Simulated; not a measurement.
The reference is PbF₂ in the fluorite structure (space group Fm-3m, No. 225).

```
CELL_PARAMETERS angstrom
      0.00000     3.00038     3.00038
      3.00038     0.00000     3.00038
      3.00038     3.00038     0.00000
ATOMIC_POSITIONS crystal
  Pb 0.00000 0.00000 0.00000
  F  0.75000 0.75000 0.75000
  F  0.25000 0.25000 0.25000
```

Cartesian axes are those of the cell as printed.

Calculations: plane-wave PAW DFT at the PBE level (unnamed code 420 eV), no spin-orbit coupling.

One thing is altered: every lattice vector is stretched by 1.57 %; the atoms relax in the strained cell.

Question: Predict the stress tensor and what it implies for the stiffness.

Answer: Stress of the strained cell less that of the base (GPa, compression positive):
```
  -2.78    0.00    0.00
   0.00   -2.78    0.00
   0.00    0.00   -2.78
```

Then B = −ΔP/(ΔV/V₀) with ΔV/V₀ = 0.0478 gives secant stiffness values (nonlinear terms included at this strain): B ≈ 58 GPa.

As a check, the harmonic strain energy −½ V₀ Δσ:ε is 7.4 meV/atom; the computed energy rise is 7.8 meV/atom.

No phonon test of stability was made.
